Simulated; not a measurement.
Take Mg$_{2}$Ge in the anti-fluorite structure (space group Fm-3m, No. 225; a = 6.421 Å) as the base. Axes: x, y, z lie along the cube axes.

Calculations: PBE (PAW, no spin-orbit coupling).

Strains are applied to the cell and any free atomic positions relax; under biaxial strain the out-of-plane vector relaxes too.

One change was made to it. Results:

```tsv
quantity	base	after
energy relative to the base (free energy F)	0 meV/atom	+11 meV/atom
band gap	0.17 eV	zero
pressure (mean of the normal stresses, compression positive)	0.0 GPa	2.2 GPa
shortest interatomic distance	2.780 Å	2.726 Å
```

**Question.** Which of these changes matches the shifts?
(A) biaxial strain +2.08 %, plane normal [111], relaxed out of plane
(B) biaxial strain −1.67 %, plane normal [111], relaxed out of plane
(C) biaxial strain −2.50 %, plane normal [111], relaxed out of plane

**Answer.** C, biaxial strain −2.50 %, plane normal [111], relaxed out of plane. For comparison, the band gap in the other runs: biaxial strain −1.67 %, plane normal [111], relaxed out of plane gives 0.07 eV; biaxial strain +2.08 %, plane normal [111], relaxed out of plane gives 0.05 eV.

Whether these cells are dynamically stable was not tested. The final runs are not spin-polarised. The zero or small gap of Mg2Ge can change with the level of theory.
